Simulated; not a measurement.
wurtzite CdS, (0001) cell, strained to CdS +3.0% (held in plane at the lattice of CdS strained by +3 %): strain +3.00 and +3.00 % in plane, -2.60 % along the normal after relaxing.

```
CELL_PARAMETERS angstrom
      4.32218     0.00000     0.00000
     -2.16109     3.74312     0.00000
      0.00000     0.00000     6.65148
ATOMIC_POSITIONS crystal
  Cd 0.33333 0.66667 0.99376
  S  0.33333 0.66667 0.38224
  Cd 0.66667 0.33333 0.49376
  S  0.66667 0.33333 0.88224
```

Levels used, each named beside its values: PBE (plane waves to 420 eV, PAW); r2SCAN (plane waves to 500 eV, PAW); PBE with spin-orbit coupling (plane waves to 420 eV, PAW); HSE06 (plane waves to 420 eV, PAW); HSE06 with spin-orbit coupling (plane waves to 420 eV, PAW). Geometries and values that name no level are of the first. Values not marked SOC have no spin–orbit coupling; PBE gaps are too small against experiment. Its k-point mesh 9×9×5, Fermi–Dirac width 0.01 eV. HSE06 ran on meshes of its own (6×6×3); its edges and gaps are taken over the mesh and over extra points off it, mostly where PBE has its edges.

All levels ran on one geometry.

```json
[
 {"level": "PBE", "mesh": "9×9×5", "gap (eV)": "0.99", "valence edge over the mean potential (eV)": "0.68", "conduction edge (eV)": "1.68"},
 {"level": "r2SCAN", "mesh": "9×9×5", "gap (eV)": "1.45", "valence edge over the mean potential (eV)": "0.42", "conduction edge (eV)": "1.86"},
 {"level": "HSE06", "mesh": "6×6×3", "gap (eV)": "1.99", "valence edge over the mean potential (eV)": "0.05", "conduction edge (eV)": "2.04"},
 {"level": "PBE+SOC", "mesh": "9×9×5", "gap (eV)": "0.99", "valence edge over the mean potential (eV)": "0.69", "conduction edge (eV)": "1.68"},
 {"level": "HSE06+SOC", "mesh": "6×6×3", "gap (eV)": "1.98", "valence edge over the mean potential (eV)": "0.06", "conduction edge (eV)": "2.04"}
]
```
